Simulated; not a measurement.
InCuS2 with two functionals, H interstitial

Base system: a 16-atom supercell of InCuS2 in the chalcopyrite structure (space group I-42d, No. 122; a = 5.5770 Å, c = 11.2344 Å) at its relaxed geometry.

(Cell as relaxed with PBE.)

Levels (PAW): PBE (420 eV, no spin-orbit coupling); PBEsol (420 eV, without spin-orbit coupling).

Each level relaxes its own structure.

It is then changed as follows: a neutral H interstitial (started 2.26 Å from the nearest host atom in the PBE cell, 2.20 Å in the PBEsol cell), atoms relaxed at fixed cell, starting from a slightly rattled geometry.

| quantity | PBE | PBEsol |
|---|---|---|
| largest displacement of a host atom from its site in the perfect cell | 0.61 Å | 0.58 Å |
| final site of the added atom | 2 Cu at 1.69–1.71 Å (bent) | 2 Cu at 1.70–1.72 Å (bent) |
| pressure | 0.9 GPa | 0.6 GPa |

PBE's largest displacement of a host atom from its site in the perfect cell lies slightly above PBEsol's; they agree on the final site of the added atom, bent between two Cu atoms, with distances within about 0.01 Å; PBE's pressure lies 0.3 GPa above PBEsol's. Neither level is exact; PBEsol is the comparison here, not a measurement.

In so small a cell the defect repeats every few ångströms: this is an ordered compound, not a dilute defect. A case with no gap was solved on a k-mesh chosen for an insulator, which is coarse for it. The final runs are not spin-polarised.
